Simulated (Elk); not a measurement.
# Several settings converged on GaSb (R3m, 2 atoms in the cell)

```yaml
crystal:
  lattice:
    - [0.00000, 3.06525, 3.06525]
    - [3.06525, 0.00000, 3.06525]
    - [3.06525, 3.06525, 0.00000]
  atoms:
    - { symbol: Ga, position: [0.00471, 0.00471, 0.00471] }
    - { symbol: Sb, position: [0.25000, 0.25000, 0.25000] }
```

Base method: PBEsol, all-electron FP-LAPW, Elk's shipped species files, LAPW+lo basis run with Elk.

Base settings: xctype = 22; rgkmax = 7.5; stype = 3; swidth = 0.000734986 Ha; ngridk = 3 3 3; gmaxvr = 14 1/bohr; nxoapwlo = 1; rmtscf = 0.92.

**The density cutoff**

The second cell is the first with its lattice scaled by 0.98.

The mesh stays at the base's, so the ladder's end is converged at best in this setting alone.

Only quantities that move along the ladder and can be compared are tabulated.

| gmaxvr | free energy less the last step's (meV/atom) | energy of the compressed cell less the first (meV/atom) |
|---|---|---|
| 6.5 1/bohr | -1.79 | 31.34 |
| 7.3 1/bohr | 0.37 | 31.48 |
| 9.2 1/bohr | 0.63 | 31.54 |
| 10.3 1/bohr | 0.39 | 31.71 |
| 11.3 1/bohr | 0.20 | 31.72 |
| 13 1/bohr | 0.01 | 31.66 |
| 14 1/bohr | 0.00 | 31.66 |

Coarsest gmaxvr that holds the free energy within 1 meV/atom of the last step, with all finer ones: 7.3 1/bohr; the step before is off by 1.8 meV/atom.

The energy difference between the two cells stays within 1 meV/atom of the last step's from 6.5 1/bohr on, the total only from 7.3 1/bohr on: much of the error is common to both cells and cancels.

**The setting lmaxapw**

The mesh stays at the base's, so the ladder's end is converged at best in this setting alone.

Only quantities that move along the ladder and can be compared are tabulated.

| lmaxapw | free energy less the last step's (meV/atom) |
|---|---|
| 6 | -14.74 |
| 7 | -6.59 |
| 9 | -0.43 |
| 10 | -0.06 |
| 12 | 0.00 |
| 14 | 0.00 |

Coarsest lmaxapw that holds the free energy within 5 meV/atom of the last step, with all finer ones: 9; the step before is off by 6.6 meV/atom.

On the base run: the starting cell has typed, rounded lattice constants, without a prior relaxation at this level. Its lattice was rescaled by up to half a per cent. One atom was moved a little off its site on purpose. Values depend on the basis (sphere radii, cutoffs, local orbitals), which need not be converged. The run gives no clean gap (levels at the Fermi energy touch, overlap or are partly filled at this smearing), which alone does not show that the compound is a metal. Without a gap this mesh is coarse (it stands for a supercell whose shortest vector is 13 Å).

Left out of this page: 2 runs of the series outside the window shown, repeating another row's setting, or not comparable.
